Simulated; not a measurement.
Defect migration in CaCl2 (Pnnm): Ca vacancy, charge state -2. Computed with PBE, PAW (plane waves to 420 eV).

72-site cell at the relaxed PBE lattice, the Γ point alone, smearing 0.01 eV, spin-restricted, no finite-size correction. No zero-point or tunnelling terms. The charge state is imposed; whether it is stable for some Fermi level was not computed. Forms of the defect that were not tried may lie lower.

One image of a converged migration path:

```
Ca23Cl48
1.0
   12.86348     0.00000     0.00000
    0.00000    12.96449     0.00000
    0.00000     0.00000    12.58357
Ca Cl
23 48
Direct
  0.25424   0.25077   0.48190
  0.24193   0.23629   0.82540
  0.24466   0.76160   0.17233
  0.24915   0.74926   0.50388
  0.25067   0.74945   0.83823
  0.74353   0.25488   0.16463
  0.75073   0.25131   0.49995
  0.74905   0.25327   0.83213
  0.74997   0.74762   0.16419
  0.75375   0.74651   0.50133
  0.74638   0.74460   0.83909
  0.99603   0.00633   0.99766
  0.99751   0.00700   0.33353
  0.99896   0.99822   0.66575
  0.00488   0.49762   0.00067
  0.01101   0.49452   0.32378
  0.00263   0.49898   0.66430
  0.49440   0.00535   0.00164
  0.50045   0.00193   0.32797
  0.50436   0.99460   0.66397
  0.43585   0.47266   0.03764
  0.50081   0.49971   0.34964
  0.49561   0.49468   0.68424
  0.39924   0.08461   0.16823
  0.40172   0.09185   0.49995
  0.38564   0.07185   0.82278
  0.39562   0.61042   0.19084
  0.39798   0.59512   0.51464
  0.38285   0.57818   0.85619
  0.88535   0.09287   0.16641
  0.88500   0.08563   0.50258
  0.88644   0.08701   0.82714
  0.89676   0.59051   0.16577
  0.90050   0.58982   0.49593
  0.89900   0.59087   0.83153
  0.12108   0.42670   0.15824
  0.10847   0.41154   0.49827
  0.10885   0.41021   0.83008
  0.09752   0.91193   0.16618
  0.09787   0.90175   0.50040
  0.10190   0.90406   0.83157
  0.59045   0.40901   0.16973
  0.60713   0.40920   0.51410
  0.61258   0.41101   0.83652
  0.60688   0.90615   0.16452
  0.60605   0.90346   0.49603
  0.60574   0.90785   0.83535
  0.12773   0.15809   0.98014
  0.13203   0.15879   0.34188
  0.14249   0.15452   0.65136
  0.14398   0.66486   0.00453
  0.14307   0.66396   0.33674
  0.14772   0.65675   0.67089
  0.64763   0.15707   0.99743
  0.64515   0.16233   0.33424
  0.64559   0.15737   0.66583
  0.64638   0.65598   0.00350
  0.65181   0.65295   0.33601
  0.64218   0.65764   0.66883
  0.37608   0.29752   0.97228
  0.35740   0.35616   0.33290
  0.35102   0.33886   0.66202
  0.35460   0.84047   0.00302
  0.34896   0.84863   0.34136
  0.35966   0.83318   0.66994
  0.85551   0.34160   0.00089
  0.85147   0.34569   0.33083
  0.86123   0.33762   0.66486
  0.85688   0.84032   0.99916
  0.85364   0.84141   0.33344
  0.85367   0.83728   0.66975
```
Cell charge -2.

Q: Which atoms (counted from 1) feel the largest forces?

A: 
```json
[
 {"atom": "21", "element": "Ca", "Fx": "0.43", "Fy": "0.15", "Fz (eV/Å)": "-0.27"},
 {"atom": "29", "element": "Cl", "Fx": "0.02", "Fy": "0.06", "Fz (eV/Å)": "-0.11"},
 {"atom": "36", "element": "Cl", "Fx": "-0.11", "Fy": "-0.03", "Fz (eV/Å)": "0.04"},
 {"atom": "60", "element": "Cl", "Fx": "-0.06", "Fy": "0.05", "Fz (eV/Å)": "0.08"},
 {"atom": "44", "element": "Cl", "Fx": "-0.07", "Fy": "0.01", "Fz (eV/Å)": "0.07"},
 {"atom": "42", "element": "Cl", "Fx": "0.09", "Fy": "-0.02", "Fz (eV/Å)": "0.03"},
 {"atom": "61", "element": "Cl", "Fx": "0.02", "Fy": "-0.04", "Fz (eV/Å)": "0.08"},
 {"atom": "27", "element": "Cl", "Fx": "-0.03", "Fy": "-0.06", "Fz (eV/Å)": "-0.05"}
]
```
